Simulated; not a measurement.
Effect of pressure 30 GPa on CaO

Consider CaO in the rock salt structure (space group Fm-3m, No. 225; a = 4.831 Å).

The change: a hydrostatic pressure of 30 GPa.

Calculations: unnamed code, PBE, PAW, cutoff 420 eV, no SOC. Γ-centred 12×12×12 mesh, Fermi–Dirac width 0.05 eV.

Volume per atom: 11.67 Å³ (base 14.09 Å³)
Density: 3.99 g/cm³ (base 3.30 g/cm³)
Lattice parameter a: 453.6 pm (base 483.1 pm)
Shortest interatomic distance: 226.8 pm (base 241.5 pm)
Enthalpy H = E + PV relative to the base's energy: +2.38 eV/atom
Band gap: 3.53 eV (base 3.66 eV)
Gap character: indirect, Γ → X (base indirect, Γ → X)
Smallest direct gap: 3.83 eV (base 4.03 eV)
Width of the top valence band: 1.59 eV (base 1.16 eV)
Electron mass: 1.4 mₑ along k, 0.38 mₑ across (at X) (base 1.4 mₑ along k, 0.44 mₑ across (at X))
Hole mass (degenerate bands, along [100]): 0.32, 2.8, 2.8 mₑ (at Γ) (base 0.35, 2.9, 2.9 mₑ (at Γ))

Cost of the whole job for the changed cell (relaxation, final SCF and bands): roughly 8 core-seconds.

Load acts through the strain it causes; cell and atoms are relaxed under it. Effective masses come from finite differences of ±0.01 Å⁻¹. Along k means along the line from Γ to the band edge. Whether these cells are dynamically stable was not tested. Competing high-pressure phases were not computed.
